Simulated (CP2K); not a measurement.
Worked example: self-consistent single point of CaF (P6_3mc, 4 atoms in the cell) in CP2K.

Method of the run: PBEsol, GPW, DZVP-MOLOPT-SR-GTH basis, GTH-PBE potentials (GTH_POTENTIALS) run with CP2K 2026.2.

```xyz
4
Lattice="3.9532 0.0000 0.0000 -1.9766 3.4236 0.0000 0.0000 0.0000 6.4364" Properties=species:S:1:pos:R:3 pbc="T T T"
Ca     0.0000     2.2824     6.4356
Ca     1.9766     1.1412     3.2174
F      0.0000     2.2824     2.4144
F      1.9766     1.1412     5.6326
```

Reference input (self-consistent single point, DFT PBEsol, GPW, DZVP-MOLOPT-SR-GTH basis, GTH-PBE potentials (GTH_POTENTIALS)): CUTOFF = 550 Ry; REL_CUTOFF = 60 Ry; SMEAR/METHOD = GAUSSIAN; SIGMA = 0.136 eV; KPOINTS/SCHEME = MONKHORST-PACK 13 13 7; XC_FUNCTIONAL = PBE:PBESOL; Ca/BASIS_SET = DZVP-MOLOPT-SR-GTH; Ca/POTENTIAL = GTH-PBE-q10; F/BASIS_SET = DZVP-MOLOPT-SR-GTH; F/POTENTIAL = GTH-PBE-q7; METHOD = GPW; EPS_DEFAULT = 1e-11. This run's input differs from it in these lines:

```diff
@@ -40,3 +40,3 @@
     &KPOINTS
-      SCHEME MONKHORST-PACK 13 13 7
+      SCHEME MONKHORST-PACK 5 5 3
     &END KPOINTS
```

Log, with long lists cut:

```
 SCF WAVEFUNCTION OPTIMIZATION

  Step     Update method      Time    Convergence         Total energy    Change
     1 NoMix/Diag. 0.20E+00      -     1.72155769      -121.9786467208 -1.22E+02
     2 Broy./Diag. 0.20E+00      -     0.02504001      -118.7806007981  3.20E+00
     3 Broy./Diag. 0.20E+00      -     0.05152384      -120.4043380668 -1.62E+00
     4 Broy./Diag. 0.20E+00      -     0.00927786      -121.8262557805 -1.42E+00
     5 Broy./Diag. 0.20E+00      -     0.01969103      -121.4538147324  3.72E-01
     6 Broy./Diag. 0.20E+00      -     0.00239232      -121.8377221401 -3.84E-01
   [... 11 lines left out ...]
    18 Broy./Diag. 0.20E+00      -     0.00000103      -121.8338979256  5.76E-06
    19 Broy./Diag. 0.20E+00      -     0.00000010      -121.8338924173  5.51E-06
    20 Broy./Diag. 0.20E+00      -     0.00000023      -121.8338919799  4.37E-07
    21 Broy./Diag. 0.20E+00      -     0.00000002      -121.8338913020  6.78E-07
  *** SCF run converged in    21 steps ***

  Overlap energy of the core charge distribution:               0.00000000000000
  Self energy of the core charge distribution:               -273.28886122620167
  Core Hamiltonian energy:                                     69.84103843514043
  Hartree energy:                                             100.93197613082857
  Exchange-correlation energy:                                -19.31710452357749
  Smearing free energy correction:                             -0.00094011818957
  Fermi energy:                                                 0.22548307691290

  Total energy:                                              -121.83389130197143
  Total energy (extrapolated to sigma->0):                   -121.83342124287665

                     Mulliken Population Analysis

   [... lines left out ...]

 STRESS| Analytical stress tensor [bar]
 STRESS|                        x                   y                   z
 STRESS|      x        3.22827145969E+03  -1.33465184570E+01   5.55751832422E-08
 STRESS|      y       -1.33465184570E+01   3.21276685901E+03  -8.26957737046E-04
 STRESS|      z        5.55751832422E-08  -8.26957737046E-04  -2.14327478597E+03
 STRESS| 1/3 Trace                                             1.43258784424E+03
```

The run converged in 21 iterations. Against the reference run the free energy hardly moves (within 1 meV/atom), the pressure goes from -0.01 to 0.14 GPa and the largest force goes from 0.010 to 0.023 eV/Å.

The starting cell comes from a database of computed structures (which also holds hypothetical and non-ambient phases and stackings), without a prior relaxation at this level. Values carry the incompleteness of an atom-centred basis. The potentials were made for another functional than the one used. The run gives no clean gap (levels at the Fermi energy touch, overlap or are partly filled at this smearing), which alone does not show that the compound is a metal.
